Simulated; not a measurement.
Phonon-limited resistivity of CoSn (P6/mmm) against temperature in μΩ·cm, the program with PBEsol, DFPT electron-phonon coupling, linearised Boltzmann equation, harmonic crystal at a fixed cell. x, y and z are the axes of this cell:
```yaml
crystal:
  lattice:
    - [5.22104, 0.00000, 0.00000]
    - [-2.61052, 4.52155, 0.00000]
    - [0.00000, 0.00000, 4.16430]
  atoms:
    - { symbol: Co, position: [0.00000, 0.50000, 0.00000] }
    - { symbol: Co, position: [0.50000, 0.00000, 0.00000] }
    - { symbol: Co, position: [0.50000, 0.50000, 0.00000] }
    - { symbol: Sn, position: [0.66667, 0.33333, 0.50000] }
    - { symbol: Sn, position: [0.33333, 0.66667, 0.50000] }
    - { symbol: Sn, position: [0.00000, 0.00000, 0.00000] }
```

| T | ρ (x, y) | ρ (z) |
|---|---|---|
| 50 K | 2.3 | 0.171 |
| 77 K | 7.3 | 0.53 |
| 100 K | 12.4 | [?] |
| 150 K | 24 | 1.67 |
| 200 K | [?] | 2.4 |
| 250 K | 46 | 3.1 |
| 273 K | 50 | 3.5 |
| 300 K | 56 | 3.9 |
| 350 K | 66 | [?] |
| 400 K | 76 | 5.3 |

What belongs in the gaps?


- 100 K, ρ (z): 0.89
- 200 K, ρ (x, y): 35
- 350 K, ρ (z): 4.6

A metal at this level (no band gap). Only scattering by harmonic phonons is included (no impurities, grain boundaries, electron-electron scattering or thermal expansion). Spin-orbit coupling is left out. The squared frequency of the phonon mode least converged on the k mesh is uncertain by 21 %. The run warned that the eigensolver left some states short of its tolerance. Halving the electron mesh (20x20x20) moves the resistivity by up to 7 %. Smearing 0.20 eV; phonons on a 3x3x4 q mesh, which this run doesn't test and which matters most at low temperature.

Treated as nonmagnetic (a ferromagnetic start lost its moment, other orders weren't tried): CoSn (P6/mmm).
